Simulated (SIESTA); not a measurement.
**SIESTA run on BaZrO3 (Pm-3m, 5 atoms in the cell): self-consistent single point**

Level of theory: GGA PBEsol, numerical atomic orbitals DZP, PseudoDojo PBEsol standard norm-conserving potentials (rewritten from UPF to PSML) run with SIESTA 5.4.2.

Input as run:

```
# files in the folder: Ba.psml Zr.psml O.psml (PseudoDojo PBEsol standard)
SystemName  BaZrO3
SystemLabel siesta

NumberOfAtoms                5
NumberOfSpecies              3
%block ChemicalSpeciesLabel
  1 56 Ba
  2 40 Zr
  3 8 O
%endblock ChemicalSpeciesLabel
LatticeConstant              1.0 Bohr
%block LatticeVectors
     7.960263430    0.000000000    0.000000000
     0.000000000    7.960263430    0.000000000
     0.000000000    0.000000000    7.960263430
%endblock LatticeVectors
AtomicCoordinatesFormat      Fractional
%block AtomicCoordinatesAndAtomicSpecies
     0.000000000    0.000000000    0.000000000  1
     0.500000000    0.500000000    0.500000000  2
     0.500000000    0.000000000    0.500000000  3
     0.000000000    0.500000000    0.500000000  3
     0.500000000    0.500000000    0.000000000  3
%endblock AtomicCoordinatesAndAtomicSpecies

XC.functional                GGA
XC.authors                   PBEsol
PAO.BasisSize                DZP
PAO.EnergyShift              0.005 Ry
MeshCutoff                   300 Ry
%block kgrid.MonkhorstPack
    8   0   0  0.0
    0   8   0  0.0
    0   0   8  0.0
%endblock kgrid.MonkhorstPack
OccupationFunction           FD
ElectronicTemperature        0.05 eV

MaxSCFIterations             150
SCF.Mixer.Method             Pulay
SCF.Mixer.Weight             0.1
SCF.Mixer.History            8
SCF.DM.Tolerance             1.0E-04
Diag.ParallelOverK           true
WriteForces                  true
```

Output, abridged:

```
reinit: Reading from file input.fdf

reinit: System Name: BaZrO3
reinit: System Label: siesta

coor:   Atomic-coordinates input format  =     Fractional

siesta: Atomic coordinates (Bohr) and species
siesta:      0.00000   0.00000   0.00000  1        1
siesta:      3.98013   3.98013   3.98013  2        2
siesta:      3.98013   0.00000   3.98013  3        3
siesta:      0.00000   3.98013   3.98013  3        4
siesta:      3.98013   3.98013   0.00000  3        5

siesta: System type = bulk

initatomlists: Number of atoms, orbitals, and projectors:      5    67    75

siesta: ******************** Simulation parameters ****************************
redata: Spin configuration                          = none
redata: Time-Reversal Symmetry                      = T
redata: Number of Atomic Species                    =        3
redata: Mesh Cutoff                                 =   300.0000 Ry
redata: Net charge of the system                    =     0.0000 |e|
redata: Min. number of SCF Iter                     =        0
redata: Max. number of SCF Iter                     =      150
redata: SCF convergence failure will abort job
redata: SCF mix quantity                            = Hamiltonian
redata: Mix DM or H after convergence               =   F
redata: Recompute H after scf cycle                 =   F
redata: Mix DM in first SCF step                    =   T
redata: No kicks to SCF
redata: DM Mixing Weight for Kicks                  =     0.5000
redata: Require Harris convergence for SCF          =   F
redata: Harris energy tolerance for SCF             =     0.000100 eV
redata: Require DM convergence for SCF              =   T
redata: DM tolerance for SCF                        =     0.000100
redata: Require EDM convergence for SCF             =   F
redata: EDM tolerance for SCF                       =     0.001000 eV
redata: Require H convergence for SCF               =   T
redata: Hamiltonian tolerance for SCF               =     0.001000 eV
redata: Require (free) Energy convergence for SCF   =   F
redata: (free) Energy tolerance for SCF             =     0.000100 eV
redata: Using DFT-D3 dispersion                     =   F
redata: Using Saved Data (generic)                  =   F
redata: Method of Calculation                       = Diagonalization
redata: Electronic Temperature                      =   580.2259 K
redata: Number of TDED substeps                     =        3
redata: Dynamics option                             = Single-point calculation
redata: Save all siesta data in one NC              =   F
redata: ***********************************************************************

%block SCF.Mixers
  Pulay
%endblock SCF.Mixers

%block SCF.Mixer.Pulay
  # Mixing method
  method pulay
  variant stable

  # Mixing options
  weight 0.1000
  weight.linear 0.1000
  history 8
%endblock SCF.Mixer.Pulay

DM_history_depth set to one: no extrapolation allowed by default for geometry relaxation
Size of DM history Fstack: 1
Total number of electrons:    40.000000
Total ionic charge:    40.000000

* ProcessorY, Blocksize:    1  64

* Orbital distribution balance (max,min):    67    67

k-point displ. along   1 input, could be:     0.00    0.50
k-point displ. along   2 input, could be:     0.00    0.50
k-point displ. along   3 input, could be:     0.00    0.50
 Kpoints in:          320 . Kpoints trimmed:          296

siesta: k-grid: Number of k-points = 296
siesta: k-points from Monkhorst-Pack grid
siesta: k-cutoff (effective) =    16.850 Ang
siesta: k-point supercell and displacements
siesta: k-grid:     8     0     0      0.000
siesta: k-grid:     0     8     0      0.000
siesta: k-grid:     0     0     8      0.000

diag: Algorithm                                     = D&C
diag: Parallel over k                               =   F
diag: Use parallel 2D distribution                  =   F
diag: Parallel block-size                           = 64
diag: Parallel distribution                         =     1 x     1
diag: Used triangular part                          = Lower
diag: Absolute tolerance                            =  0.100E-15
diag: Orthogonalization factor                      =  0.100E-05
diag: Memory factor                                 =  1.0000

superc: Internal auxiliary supercell:     5 x     5 x     5  =     125
superc: Number of atoms, orbitals, and projectors:    625   8375   9375

                        Single-point calculation

superc: Internal auxiliary supercell:     5 x     5 x     5  =     125
superc: Number of atoms, orbitals, and projectors:    625   8375   9375

outcell: Unit cell vectors (Ang):
        4.212390    0.000000    0.000000
        0.000000    4.212390    0.000000
        0.000000    0.000000    4.212390

outcell: Cell vector modules (Ang)   :    4.212390    4.212390    4.212390
outcell: Cell angles (23,13,12) (deg):     90.0000     90.0000     90.0000
outcell: Cell volume (Ang**3)        :     74.7456
new_DM -- step:     1
Initializing Density Matrix...

Attempting to read DM from file... Failed...
DM filled with atomic data:

InitMesh: MESH = 48 x 48 x 48 = 110592
InitMesh: Mesh cutoff (required, used) =   300.000   358.862 Ry

stepf: Fermi-Dirac step function

        iscf     Eharris(eV)        E_KS(eV)     FreeEng(eV)     dDmax    Ef(eV) dHmax(eV)
   scf:    1    -3451.136297    -3482.814015    -3482.814015  1.307259 -6.038894 10.068264
   scf:    2    -3491.182056    -3487.257467    -3487.257467  0.270280 -6.684703  7.038702
   scf:    3    -3492.122130    -3491.689551    -3491.689551  0.868855 -6.609057  0.856854
   scf:    4    -3491.790787    -3491.746909    -3491.746909  0.043178 -6.535976  0.857249
   scf:    5    -3491.814916    -3491.789920    -3491.789920  0.071758 -6.624846  0.052694
   scf:    6    -3491.707880    -3491.759349    -3491.759349  0.065093 -6.699025  0.537716
   scf:    7    -3491.797131    -3491.790004    -3491.790004  0.064128 -6.576357  0.021997
   scf:    8    -3491.788742    -3491.789486    -3491.789486  0.005603 -6.563977  0.068273
   scf:    9    -3491.790193    -3491.790037    -3491.790037  0.005199 -6.587236  0.005718
mix: Pulay -- inversion failed, > SVD [rank/size] 5 / 7
   scf:   10    -3491.790026    -3491.790033    -3491.790033  0.000991 -6.587745  0.009052
   scf:   11    -3491.790039    -3491.790038    -3491.790038  0.000190 -6.583975  0.000360
mix: Pulay -- inversion failed, > SVD [rank/size] 5 / 7
   scf:   12    -3491.790038    -3491.790038    -3491.790038  0.000011 -6.584101  0.000009

SCF Convergence by DM+H criterion
max |DM_out - DM_in|         :     0.0000105224
max |H_out - H_in|      (eV) :     0.0000088460
SCF cycle converged after 12 iterations

Using DM_out to compute the final energy and forces

siesta: E_KS(eV) =            -3491.7900

siesta: E_KS - E_eggbox =     -3491.7900

siesta: Atomic forces (eV/Ang):
     1    0.000000    0.000000   -0.000000
     2    0.000000   -0.000000   -0.000000
     3   -0.000000    0.000000   -0.000000
     4   -0.000000    0.000000   -0.000000
     5   -0.000000    0.000000    0.000000
   Tot    0.000000    0.000000    0.000000
   Max    0.000000
   Res    0.000000    sqrt( Sum f_i^2 / 3N )
   Max    0.000000    constrained

Stress tensor Voigt[x,y,z,yz,xz,xy] (kbar):       -7.50       -7.50       -7.50        0.00        0.00        0.00
(Free)E + p*V (eV/cell)    -3491.4404
Target enthalpy (eV/cell)    -3491.7900

siesta: Program's energy decomposition (eV):
siesta: Ebs     =      -825.412120
siesta: Eions   =      5304.626143
siesta: Ena     =      1074.083575
siesta: Ekin    =      1474.107489
siesta: Enl     =        38.080412
siesta: Eso     =         0.000000
siesta: Edftu   =         0.000000
siesta: DEna    =        13.033906
siesta: DUscf   =         2.363956
siesta: DUext   =         0.000000
siesta: Ex      =      -725.988813
siesta: Ec      =       -62.844420
siesta: Exc     =      -788.833233
siesta: Eharris =     -3491.790038
siesta: Etot    =     -3491.790038
siesta: FreeEng =     -3491.790038

siesta: Stress tensor (static) (eV/Ang**3):
siesta:    -0.004678    0.000000    0.000000
siesta:     0.000000   -0.004678    0.000000
siesta:     0.000000    0.000000   -0.004678

siesta: Cell volume =         74.745615 Ang**3

siesta: Pressure (static):
siesta:                Solid            Molecule  Units
siesta:           0.00005095          0.00005095  Ry/Bohr**3
siesta:           0.00467813          0.00467813  eV/Ang**3
siesta:           7.49519058          7.49519058  kBar
```

The run converged in 12 iterations.

The starting cell comes from a database of computed structures (which also holds hypothetical and non-ambient phases and stackings), without a prior relaxation at this level. Values carry the incompleteness of an atom-centred basis.

Cost on one core of a shared machine: roughly 50 s.
